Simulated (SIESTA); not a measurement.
SIESTA run on K2LiTaCl6 (Fm-3m, 10 atoms in the cell): self-consistent single point

Computed with GGA PBEsol, numerical atomic orbitals DZP, PseudoDojo PBEsol standard norm-conserving potentials (rewritten from UPF to PSML) run with SIESTA.

Input as run:

```
# files in the folder: K.psml Li.psml Ta.psml Cl.psml (PseudoDojo PBEsol standard)
SystemName  K2LiTaCl6
SystemLabel siesta

NumberOfAtoms                10
NumberOfSpecies              4
%block ChemicalSpeciesLabel
  1 19 K
  2 3 Li
  3 73 Ta
  4 17 Cl
%endblock ChemicalSpeciesLabel
LatticeConstant              1.0 Ang
%block LatticeVectors
     0.000000000    5.127607000    5.127607000
     5.127607000    0.000000000    5.127607000
     5.127607000    5.127607000    0.000000000
%endblock LatticeVectors
AtomicCoordinatesFormat      ScaledCartesian
%block AtomicCoordinatesAndAtomicSpecies
     7.691410500    7.691410500    7.691410500  1
     2.563803500    2.563803500    2.563803500  1
     5.127607000    5.127607000    5.127607000  2
     0.000000000    0.000000000    0.000000000  3
     2.518578006    5.127607000    5.127607000  4
     7.736635994    5.127607000    5.127607000  4
     5.127607000    2.518578006    5.127607000  4
     5.127607000    7.736635994    5.127607000  4
     5.127607000    5.127607000    2.518578006  4
     5.127607000    5.127607000    7.736635994  4
%endblock AtomicCoordinatesAndAtomicSpecies

XC.functional                GGA
XC.authors                   PBEsol
PAO.BasisSize                DZP
PAO.EnergyShift              0.01 Ry
PAO.Polarization.NonPerturbative true
MeshCutoff                   400 Ry
%block kgrid.MonkhorstPack
    3   0   0  0.0
    0   3   0  0.0
    0   0   3  0.0
%endblock kgrid.MonkhorstPack
OccupationFunction           MP
OccupationMPOrder            0
ElectronicTemperature        0.2 eV
Spin                         polarized
%block DM.InitSpin
  1 +0.00
  2 +0.00
  3 +0.00
  4 +1.00
  5 +0.00
  6 +0.00
  7 +0.00
  8 +0.00
  9 +0.00
  10 +0.00
%endblock DM.InitSpin

MaxSCFIterations             150
SCF.Mixer.Method             Pulay
SCF.Mixer.Weight             0.1
SCF.Mixer.History            6
SCF.DM.Tolerance             1.0E-05
Diag.ParallelOverK           true
WriteForces                  true
Charge.Mulliken              end
```

Output, abridged:

```
reinit: Reading from file input.fdf

reinit: System Name: K2LiTaCl6
reinit: System Label: siesta

NOTE on units for spin output:
{S} is the spin magnetic moment, in units of the Bohr magneton,
assuming a g-factor for the electron spin of exactly 2.
The spin magnetic moment is then numerically equal to the charge inbalance,
in units of electrons, between the spin-up and -down channels.

coor:   Atomic-coordinates input format  =     Cartesian coordinates
coor:                                          (in units of alat)

siesta: Atomic coordinates (Bohr) and species
siesta:     14.53466  14.53466  14.53466  1        1
siesta:      4.84489   4.84489   4.84489  1        2
siesta:      9.68977   9.68977   9.68977  2        3
siesta:      0.00000   0.00000   0.00000  3        4
siesta:      4.75942   9.68977   9.68977  4        5
siesta:     14.62012   9.68977   9.68977  4        6
siesta:      9.68977   4.75942   9.68977  4        7
siesta:      9.68977  14.62012   9.68977  4        8
siesta:      9.68977   9.68977   4.75942  4        9
siesta:      9.68977   9.68977  14.62012  4       10

siesta: System type = bulk

initatomlists: Number of atoms, orbitals, and projectors:     10   121   184

siesta: ******************** Simulation parameters ****************************
redata: Spin configuration                          = collinear
redata: Time-Reversal Symmetry                      = T
redata: Number of Atomic Species                    =        4
redata: Mesh Cutoff                                 =   400.0000 Ry
redata: Net charge of the system                    =     0.0000 |e|
redata: Min. number of SCF Iter                     =        0
redata: Max. number of SCF Iter                     =      150
redata: SCF convergence failure will abort job
redata: SCF mix quantity                            = Hamiltonian
redata: Mix DM or H after convergence               =   F
   [... lines left out ...]
diag: Used triangular part                          = Lower
diag: Absolute tolerance                            =  0.100E-15
diag: Orthogonalization factor                      =  0.100E-05
diag: Memory factor                                 =  1.0000

superc: Internal auxiliary supercell:     5 x     5 x     5  =     125
superc: Number of atoms, orbitals, and projectors:   1250  15125  23000

                        Single-point calculation

superc: Internal auxiliary supercell:     5 x     5 x     5  =     125
superc: Number of atoms, orbitals, and projectors:   1250  15125  23000

outcell: Unit cell vectors (Ang):
        0.000000    5.127607    5.127607
        5.127607    0.000000    5.127607
        5.127607    5.127607    0.000000

outcell: Cell vector modules (Ang)   :    7.251531    7.251531    7.251531
outcell: Cell angles (23,13,12) (deg):     60.0000     60.0000     60.0000
outcell: Cell volume (Ang**3)        :    269.6337
new_DM -- step:     1
Initializing Density Matrix...

Attempting to read DM from file... Failed...
DM filled with atomic data (user-defined):

InitMesh: MESH = 72 x 72 x 72 = 373248
InitMesh: Mesh cutoff (required, used) =   400.000   408.695 Ry

stepf: Methfessel-Paxton step function
       Using Hermite-Gauss polynomials of order  0
        iscf     Eharris(eV)        E_KS(eV)     FreeEng(eV)     dDmax    Ef(eV) dHmax(eV)
   scf:    1    -6264.260039    -6268.984845    -6269.116012  0.802369 -1.065015 18.825113
     spin moment: {S} , |S| = {        0.0        0.0    1.31412 }     1.31412
   scf:    2    -6280.332757    -6275.282680    -6275.416623  0.075252 -1.837209 11.609399
     spin moment: {S} , |S| = {        0.0        0.0    1.74876 }     1.74876
   scf:    3    -6279.752959    -6278.428622    -6278.542992  0.063947 -3.068177  2.454375
     spin moment: {S} , |S| = {        0.0        0.0    1.98032 }     1.98032
   scf:    4    -6278.545497    -6278.545374    -6278.656914  0.036422 -3.506749  1.014131
     spin moment: {S} , |S| = {        0.0        0.0    1.99927 }     1.99927
   scf:    5    -6278.704870    -6278.660605    -6278.772840  0.020681 -3.522359  0.355813
     spin moment: {S} , |S| = {        0.0        0.0    2.00000 }     2.00000
   scf:    6    -6278.574855    -6278.632694    -6278.744903  0.010707 -3.707235  1.161229
   [... lines left out ...]
   scf:   11    -6278.669334    -6278.669325    -6278.781650  0.000540 -3.592214  0.001820
     spin moment: {S} , |S| = {        0.0        0.0    2.00000 }     2.00000
   scf:   12    -6278.669331    -6278.669328    -6278.781650  0.000031 -3.592253  0.001196
     spin moment: {S} , |S| = {        0.0        0.0    2.00000 }     2.00000
   scf:   13    -6278.669335    -6278.669332    -6278.781650  0.000040 -3.592169  0.001014
     spin moment: {S} , |S| = {        0.0        0.0    2.00000 }     2.00000
   scf:   14    -6278.669339    -6278.669335    -6278.781650  0.000027 -3.592166  0.000664
     spin moment: {S} , |S| = {        0.0        0.0    2.00000 }     2.00000
   scf:   15    -6278.669342    -6278.669339    -6278.781650  0.000039 -3.592503  0.000194
     spin moment: {S} , |S| = {        0.0        0.0    2.00000 }     2.00000
   scf:   16    -6278.669339    -6278.669339    -6278.781650  0.000004 -3.592504  0.000245
     spin moment: {S} , |S| = {        0.0        0.0    2.00000 }     2.00000
SCF Convergence by DM+H criterion
max |DM_out - DM_in|         :     0.0000035426
max |H_out - H_in|      (eV) :     0.0002453001
SCF cycle converged after 16 iterations

Using DM_out to compute the final energy and forces

siesta: E_KS(eV) =            -6278.6693

siesta: E_KS - E_eggbox =     -6278.6693

siesta: Atomic forces (eV/Ang):
     1    0.000006    0.000006    0.000006
     2   -0.000006   -0.000006   -0.000006
     3   -0.000000   -0.000000   -0.000000
     4    0.000000   -0.000000   -0.000000
     5   -0.387188    0.000024    0.000024
     6    0.387188   -0.000024   -0.000024
     7    0.000024   -0.387188    0.000024
     8   -0.000024    0.387188   -0.000024
     9    0.000024    0.000024   -0.387188
    10   -0.000024   -0.000024    0.387188
   Tot    0.000000   -0.000000    0.000000
   Max    0.387188
   Res    0.173156    sqrt( Sum f_i^2 / 3N )
   Max    0.387188    constrained

Stress tensor Voigt[x,y,z,yz,xz,xy] (kbar):       38.88       38.88       38.88       -0.03       -0.03       -0.03
(Free)E + p*V (eV/cell)    -6285.3254
Target enthalpy (eV/cell)    -6278.7817

siesta: Program's energy decomposition (eV):
siesta: Ebs     =     -1393.859930
siesta: Eions   =     10442.039803
siesta: Ena     =      2926.311540
siesta: Ekin    =      2075.403981
siesta: Enl     =       598.840267
siesta: Eso     =         0.000000
siesta: Edftu   =         0.000000
siesta: DEna    =        74.740279
siesta: DUscf   =         2.012878
siesta: DUext   =         0.000000
siesta: Ex      =     -1394.209977
siesta: Ec      =      -119.728504
siesta: Exc     =     -1513.938481
siesta: Eharris =     -6278.669339
siesta: Etot    =     -6278.669339
siesta: FreeEng =     -6278.781650

siesta: Atomic forces (eV/Ang):
siesta:      1    0.000006    0.000006    0.000006
siesta:      2   -0.000006   -0.000006   -0.000006
siesta:      3   -0.000000   -0.000000   -0.000000
siesta:      4    0.000000   -0.000000   -0.000000
siesta:      5   -0.387188    0.000024    0.000024
siesta:      6    0.387188   -0.000024   -0.000024
siesta:      7    0.000024   -0.387188    0.000024
siesta:      8   -0.000024    0.387188   -0.000024
   [... lines left out ...]
siesta: Cell volume =        269.633712 Ang**3
siesta:         -38.88315395        -50.88846372  kBar
   [... lines left out ...]
Atom  Qatom  Qorb
               5s      6s      6s      5py     5pz     5px     6py     6pz
               6px     5dxy    5dyz    5dz2    5dxz    5dx2-y2 5dxy    5dyz
               5dz2    5dxz    5dx2-y2
   4  5.365   0.989   0.330  -0.074   0.992   0.992   0.992   0.126   0.126
              0.126   0.106   0.106   0.185   0.106   0.185  -0.004  -0.004

              0.045  -0.004   0.045

Species: Cl
Atom  Qatom  Qorb
               3s      3s      3py     3pz     3px     3py     3pz     3px
               3dxy    3dyz    3dz2    3dxz    3dx2-y2
   5  3.516   0.854   0.048   0.902   0.902   0.758  -0.008  -0.008   0.048
              0.005   0.001   0.003   0.005   0.005
   6  3.516   0.854   0.048   0.902   0.902   0.758  -0.008  -0.008   0.048
   [... 9 lines left out ...]

mulliken: Qtot =       37.000

Mulliken Atomic Populations:
Atom #   charge [q] valence [e]      Sz [e]  Species
     1     0.129915    8.870085    0.008085  K
     2     0.129915    8.870085    0.008085  K
     3    -0.356960    3.356960    0.000656  Li
     4     0.415802   12.584198    1.854868  Ta
     5    -0.053112    7.053112    0.021384  Cl
     6    -0.053112    7.053112    0.021384  Cl
     7    -0.053112    7.053112    0.021384  Cl
     8    -0.053112    7.053112    0.021384  Cl
     9    -0.053112    7.053112    0.021384  Cl
    10    -0.053112    7.053112    0.021384  Cl
 Total     0.000000                2.000000
```

The run converged in 16 iterations.

The starting cell comes from a database of computed structures (which also holds hypothetical and non-ambient phases and stackings), without a prior relaxation at this level. Its lattice was rescaled by a random factor within 2.5 % of one. With one magnetic atom in the cell only a parallel order is possible. Spin–orbit coupling, which matters for the 5d shell of Ta, is left out. Values carry the incompleteness of an atom-centred basis. The Mulliken charges depend strongly on that basis: the negative charge on Li and the nearly neutral Cl are artefacts of how overlapping orbitals are shared out, not the ionic charges of this chloride. With a pressure of about -4 GPa the cell is away from its equilibrium volume at this level.

Cost on one core of a shared machine: roughly 3 min.
